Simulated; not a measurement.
Consider GaN in the wurtzite structure (space group P6_3mc, No. 186; a = 3.2186 Å, c = 5.2435 Å). Axes: x lies along a and z along c of the hexagonal cell.

The values are results of PBE (plane waves to 420 eV, PAW, no spin-orbit coupling), earlier PAW set, not measurements.

Now apply this change: a pure shear with ε_xy = ε_yx = -0.0234, atoms relaxed at fixed cell.

Predict the stress tensor and what it implies for the stiffness.

Stress of the strained cell less that of the base (GPa, compression positive):
```
  -0.16    4.92    0.00
   4.92    0.30    0.00
   0.00    0.00   -0.07
```

Then −Δσ/γ with γ = 2ε = -0.0468 gives secant stiffness values (nonlinear terms included at this strain): C66 ≈ 105 GPa.

As a check, the harmonic strain energy −½ V₀ Δσ:ε is 8.5 meV/atom; the computed energy rise is 8.5 meV/atom.

No phonon test of stability was made.

The program is a code for electronic structure.
